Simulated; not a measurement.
## Several settings converged on LiC (Immm, 4 atoms in the cell)

```yaml
crystal:
  lattice:
    - [-1.80474, 2.41300, 2.67871]
    - [1.80474, -2.41300, 2.67871]
    - [1.80474, 2.41300, -2.67871]
  atoms:
    - { symbol: Li, position: [0.73931, 0.23931, 0.50000] }
    - { symbol: Li, position: [0.26069, 0.76069, 0.50000] }
    - { symbol: C, position: [0.86974, 0.00000, 0.86974] }
    - { symbol: C, position: [0.13026, 0.00000, 0.13026] }
```

Base method: LDA (PW92), default PAW files made with PBE (plane waves).

Base settings: basis.ecutwfc = 420 eV; kpoints.mp_grid.grid = 9 9 9; hamiltonian.xc = lda; hamiltonian.pseudopotentials = {kind: paw} (the program's default PAW files); scf.occupations.method = fermi_dirac; scf.occupations.width = 0.02 eV.

The count of work is k-points × plane waves × bands × iterations; it is no time. Core times come from one kind of shared machine, to one figure; runs under 30 s give none.

**Zone-centre phonons against the cutoff**

In this ladder: scf.occupations.method = fixed; scf.occupations.width = default; phonons.method = dfpt; phonons.dielectric = true; phonons.rigid_motions = translations.

The mesh stays at the base's, so the ladder's end is converged at best in this setting alone.

Frequencies are those of the unrelaxed cell, without the LO-TO term of polar crystals.

Only quantities that move along the ladder and can be compared are tabulated.

ε∞ and Born charges come from denser meshes that the program picks itself.

| basis.ecutwfc | highest zone-centre frequency (cm⁻¹) | lowest optical frequency (cm⁻¹) | mean ε∞ | core time / last (rough) |
|---|---|---|---|---|
| 210 eV | 1727.3 | 224.2 | 3.454 | 0.3 |
| 250 eV | 1798.3 | 262.4 | 3.386 | 0.3 |
| 295 eV | 1854.9 | 284.1 | 3.379 | 0.5 |
| 355 eV | 1868.9 | 297.9 | 3.373 | 0.6 |
| 420 eV | 1867.9 | 297.5 | 3.373 | 0.6 |
| 630 eV | 1867.4 | 297.6 | 3.373 | 1 |

Coarsest basis.ecutwfc that holds the mean ε∞ within 0.01 of the last step, with all finer ones: 295 eV; the step before is off by 0.013.

Coarsest basis.ecutwfc that holds the lowest optical frequency within 10 cm⁻¹ of the last step, with all finer ones: 355 eV; the step before is off by 13 cm⁻¹.

Coarsest basis.ecutwfc that holds the highest zone-centre frequency within 5 cm⁻¹ of the last step, with all finer ones: 355 eV; the step before is off by 12 cm⁻¹.

**The force threshold of a relaxation**

On LiC (Imm2, 4 atoms in the cell): one atom moved by 0.15 angstrom.

In this ladder: relax = atoms.

The mesh stays at the base's, so the ladder's end is converged at best in this setting alone.

Only quantities that move along the ladder and can be compared are tabulated.

| relax.f_tol | free energy less the last step's (meV/atom) | largest force left (eV/Å) | relaxation steps |
|---|---|---|---|
| 0.2 eV/Å | 0.12 | 0.0526 | 3 |
| 0.1 eV/Å | 0.12 | 0.0526 | 3 |
| 0.05 eV/Å | 0.12 | 0.0526 | 4 |
| 0.03 eV/Å | 0.03 | 0.0271 | 5 |
| 0.02 eV/Å | 0.00 | 0.0010 | 6 |
| 0.005 eV/Å | 0.00 | 0.0005 | 7 |
| 0.001 eV/Å | 0.00 | 0.0006 | 8 |

Coarsest relax.f_tol that holds the free energy within 0.1 meV/atom of the last step, with all finer ones: 0.03 eV/Å; the step before is off by 0.12 meV/atom.

Coarsest relax.f_tol that holds the largest force left within 0.005 eV/Å of the last step, with all finer ones: 0.02 eV/Å; the step before is off by 0.026 eV/Å.

**The size of the supercell around a displaced atom**

On LiC (Immm, 8 atoms in the cell), and larger cells.

Steps: 2 x 1 x 1 supercell, one C atom moved by 0.02 angstrom along z; 2 x 2 x 1 supercell, one C atom moved by 0.02 angstrom along z; and so on, with the mesh thinned in proportion.

Only quantities that move along the ladder and can be compared are tabulated.

| atoms | largest change of a force by the displacement (eV/Å) | count of work / last | core time / last (rough) |
|---|---|---|---|
| 8 | 0.0671 | 0.084 | – |
| 16 | 0.0647 | 0.19 | 0.1 |
| 32 | 0.0650 | 0.30 | 0.2 |
| 72 | 0.0651 | 1.0 | 1 |

Smallest size that holds the largest change of a force by the displacement within 0.001 eV/Å of the last step, with all finer ones: 16, at 0.19 of the last step's count of work and about 0.1 of the last step's time; the step before is off by 0.0019 eV/Å.

On the base run: the starting cell comes from a database of computed structures (which also holds hypothetical and non-ambient phases and stackings), without a prior relaxation at this level. Its lattice was rescaled by up to half a per cent. In the base run, with a pressure of about -4 GPa the cell is away from its equilibrium volume at this level.

Left out of this page: 1 run of the series outside the window shown, repeating another row's setting, or not comparable.

Keys are those of the program.
